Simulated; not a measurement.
## ZnTe: biaxial strain +1.93 %, plane normal [110], relaxed out of plane

The parent structure is ZnTe in the zinc blende structure (space group F-43m, No. 216; a = 6.066 Å). Axes: x, y, z lie along the cube axes.

Perturbation: biaxial strain +1.93 %, plane normal [110], relaxed out of plane (Cartesian); in-plane vectors clamped, the third vector and the atoms free.

Calculations: Kohn–Sham DFT with the PBEsol functional, run with PAW and 420 eV plane waves, no SOC, earlier PAW set. Settings: 9×9×9 k-points, 0.05 eV Fermi–Dirac smearing.

```csv
quantity,base,changed,shift
volume per atom,27.90 Å³,28.62 Å³,+0.725 Å³
shortest interatomic distance,2.627 Å,2.640 Å,+0.013 Å
energy relative to the base (free energy F),0 meV/atom,+6.2 meV/atom,+6.2 meV/atom
"pressure (mean of the normal stresses, compression positive)",0.00 GPa,-1.21 GPa,-1.218 GPa
band gap,1.23 eV,0.98 eV,-0.256 eV
gap character,direct at Γ,direct at Γ,–
electron mass (principal values),0.083 mₑ (at Γ),"0.074, 0.078, 0.079 mₑ (at Γ)",–
hole mass (principal values),–,"0.068, 0.47, 2.8 mₑ (at Γ)",–
"valence-band top at Γ (three highest levels, from the VBM)","0.00, 0.00, 0.00 eV","0.00, -0.18, -0.20 eV",–
out-of-plane strain,–,-1.25 %,–
ratio −ε⊥/ε∥,–,0.65,–
mean in-plane stress (compression positive),–,-1.8 GPa,–
```

Final structure (turned so that z lies along the plane normal):

```
CELL_PARAMETERS angstrom
      0.00000     0.00000    -4.23561
     -2.18599     3.09145    -2.11780
      2.18599     3.09145    -2.11780
ATOMIC_POSITIONS crystal
  Te 0.75246 0.74754 0.74754
  Zn 0.99754 0.00246 0.00246
```

Cost of the whole job for the changed cell (relaxation, final SCF and bands): about 2.2 core-minutes (a rough figure).

A biaxial case was relaxed in a doubled cell and then solved in the primitive one. With Te present, leaving out spin-orbit coupling can change the band edges. Masses are band curvatures over ±0.01 Å⁻¹ around the edge. No phonon test of stability was made. k-point labels follow each cell's own Brillouin zone.
